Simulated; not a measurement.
A computed series for V5Si3: response to strain

Base system: V5Si3 (space group I4/mcm, No. 140; a = 9.309 Å, c = 4.677 Å). Axes: x, y, z lie along a, b, c of the conventional cell.

Strains are applied to the cell and any free atomic positions relax; under biaxial strain the out-of-plane vector relaxes too.

Method: PBEsol, without spin-orbit coupling.

Candidates:
(a) tensor shear ε_xz = +0.86 %
(b) isotropic strain −1.31 %
(c) biaxial strain −2.33 %, plane normal [001], relaxed out of plane

Notes on the quantities. energy relative to the base: free energy F.

Question: Order them by energy relative to the base, lowest first.

Answer: (a) tensor shear ε_xz = +0.86 % (+1.3 meV/atom), (b) isotropic strain −1.31 % (+13 meV/atom), (c) biaxial strain −2.33 %, plane normal [001], relaxed out of plane (+22 meV/atom)

A biaxial case was relaxed in a doubled cell and then solved in the primitive one. Without a gap, meshes like the base's 9×9×9 leave anisotropic stresses uncertain by several tenths of a GPa, and small strain energies with them. Stability against distortions was not tested. Starting moments died away, wholly or in part, for the base; another magnetic solution may exist. The final runs are not spin-polarised.
